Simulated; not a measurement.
**Several settings converged on Zr4CN3 (R3m, 8 atoms in the cell)**

```
Zr4CN3
1.0
    1.62524     0.93833    10.62381
   -1.62524     0.93833    10.62381
    0.00000    -1.87666    10.62381
Zr C N
4 1 3
Direct
  0.87582   0.87582   0.87582
  0.12575   0.12575   0.12575
  0.37460   0.37460   0.37460
  0.62540   0.62540   0.62540
  0.00000   0.00000   0.00000
  0.24851   0.24851   0.24851
  0.75149   0.75149   0.75149
  0.50000   0.50000   0.50000
```

Base method: LDA (PW92), default PAW files made with PBE (plane waves).

Base settings: basis.ecutwfc = 30.9 Ry; kpoints.mp_grid.grid = 7 7 7; hamiltonian.xc = lda; hamiltonian.pseudopotentials = {kind: paw} (the program's default PAW files); scf.occupations.method = fermi_dirac; scf.occupations.width = 0.0073 Ry.

The count of work is k-points × plane waves × bands × iterations; it is no time. Core times come from one kind of shared machine, to one figure; runs under 30 s give none.

**The k-point mesh at a smearing width of 0.02 eV**

In this ladder: scf.occupations.width = 0.0015 Ry.

Only quantities that move along the ladder and can be compared are tabulated.

| kpoints.mp_grid.grid | free energy less the last step's (meV/atom) | pressure (GPa) | largest difference of a force vector from the last step's (eV/Å) | count of work / last | core time / last (rough) |
|---|---|---|---|---|---|
| 4 4 4 | 10.03 | -6.75 | 0.181 | 0.011 | – |
| 5 5 5 | -5.99 | -7.05 | 0.228 | 0.016 | – |
| 6 6 6 | -8.76 | -7.05 | 0.056 | 0.028 | – |
| 7 7 7 | -2.18 | -6.95 | 0.062 | 0.029 | – |
| 9 9 9 | -1.24 | -6.93 | 0.052 | 0.074 | – |
| 13 13 13 | -0.13 | -6.92 | 0.009 | 0.20 | 0.2 |
| 19 19 19 | -0.02 | -6.92 | 0.002 | 0.58 | 0.6 |
| 23 23 23 | 0.00 | -6.92 | 0.000 | 1.0 | 1 |

Coarsest kpoints.mp_grid.grid that holds the free energy within 1 meV/atom of the last step, with all finer ones: 13 13 13, at 0.20 of the last step's count of work and about 0.2 of the last step's time; the step before is off by 1.2 meV/atom.

Coarsest kpoints.mp_grid.grid that holds the forces within 0.005 eV/Å of the last step, with all finer ones: 19 19 19; the step before is off by 0.009 eV/Å.

Coarsest kpoints.mp_grid.grid that holds the pressure within 0.1 GPa of the last step, with all finer ones: 7 7 7, at 0.029 of the last step's count of work; the step before is off by 0.13 GPa.

**The width of Fermi-Dirac smearing**

In this ladder: kpoints.mp_grid.grid = 12 12 12.

Narrow widths need finer meshes than wide ones, so the last steps can hold mesh noise.

Only quantities that move along the ladder and can be compared are tabulated; pressure and forces are left out, as mesh noise rules them at narrow widths.

```csv
scf.occupations.width,free energy less the last step's (meV/atom),energy extrapolated to zero width less the last step's (meV/atom),core time / last (rough)
0.0735 Ry,-522.90,72.24,1.0
0.0367 Ry,-118.66,-0.58,0.6
0.022 Ry,-42.82,-1.53,0.6
0.0147 Ry,-18.96,-0.80,1
0.0073 Ry,-3.90,-0.15,0.6
0.0037 Ry,0.00,0.00,1
```

Widest scf.occupations.width that holds the free energy within 5 meV/atom: not settled: the last two steps still differ by 3.9 meV/atom, over half the tolerance, so the ladder does not show it.

Widest scf.occupations.width that holds the energy extrapolated to zero width within 1 meV/atom of the last step, with all finer ones: 0.0147 Ry; the step before is off by 1.5 meV/atom.

The extrapolation to zero width removes most of the smearing's effect on the energy.

**The width of cold smearing**

In this ladder: kpoints.mp_grid.grid = 12 12 12; scf.occupations.method = cold.

Narrow widths need finer meshes than wide ones, so the last steps can hold mesh noise.

Only quantities that move along the ladder and can be compared are tabulated; pressure and forces are left out, as mesh noise rules them at narrow widths.

| scf.occupations.width | free energy less the last step's (meV/atom) |
|---|---|
| 0.0735 Ry | -13.49 |
| 0.0367 Ry | -2.46 |
| 0.022 Ry | -0.64 |
| 0.0147 Ry | -0.18 |
| 0.0073 Ry | 0.00 |

Widest scf.occupations.width that holds the free energy within 2 meV/atom of the last step, with all finer ones: 0.022 Ry; the step before is off by 2.5 meV/atom.

On the base run: the starting cell comes from a database of computed structures (which also holds hypothetical and non-ambient phases and stackings), without a prior relaxation at this level. Its lattice was rescaled by up to half a per cent. One atom was moved a little off its site on purpose. In the base run, with a pressure of about -7 GPa the cell is away from its equilibrium volume at this level. The program's pressure includes its estimate of the finite-basis (Pulay) stress.

Left out of this page: 4 runs of the series outside the window shown, repeating another row's setting, or not comparable.

Keys are those of the program.
